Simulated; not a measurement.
A structure of In-slab on MoS2 (a run towards one local minimum of the spacing) (MoS2 trigonal-prismatic (1H); facing atoms over hollows or bridges; layers strained to one cell) off equilibrium:

```yaml
crystal:
  lattice:
    - [3.15398, 0.00000, 0.00000]
    - [-1.57699, 2.73143, 0.00000]
    - [0.00000, 0.00000, 32.16100]
  atoms:
    - { symbol: S, position: [0.66667, 0.33333, 0.27984] }
    - { symbol: Mo, position: [0.33333, 0.66667, 0.32835] }
    - { symbol: S, position: [0.66667, 0.33333, 0.37685] }
    - { symbol: In, position: [0.33333, 0.66667, 0.46703] }
    - { symbol: In, position: [0.00000, 0.00000, 0.55140] }
    - { symbol: In, position: [0.66667, 0.33333, 0.63577] }
    - { symbol: In, position: [0.33333, 0.66667, 0.72015] }
```

All values below come from PBE+D3(BJ) (plane waves to 420 eV, PAW). Spin–orbit coupling is left out; the runs are not spin-polarised. Its k-point mesh 15×15×1, Fermi–Dirac width 0.05 eV. A dipole correction is on.

### Question
What forces act on the atoms (eV/Å, in the order given)?

### Answer
| atom | Fx | Fy | Fz |
|---|---|---|---|
| S1 | 0.000 | 0.000 | -0.152 |
| Mo2 | 0.000 | 0.000 | -0.150 |
| S3 | 0.000 | 0.000 | 0.235 |
| In4 | 0.000 | 0.000 | -0.167 |
| In5 | 0.000 | 0.000 | 0.199 |
| In6 | 0.000 | 0.000 | -0.171 |
| In7 | 0.000 | 0.000 | 0.206 |
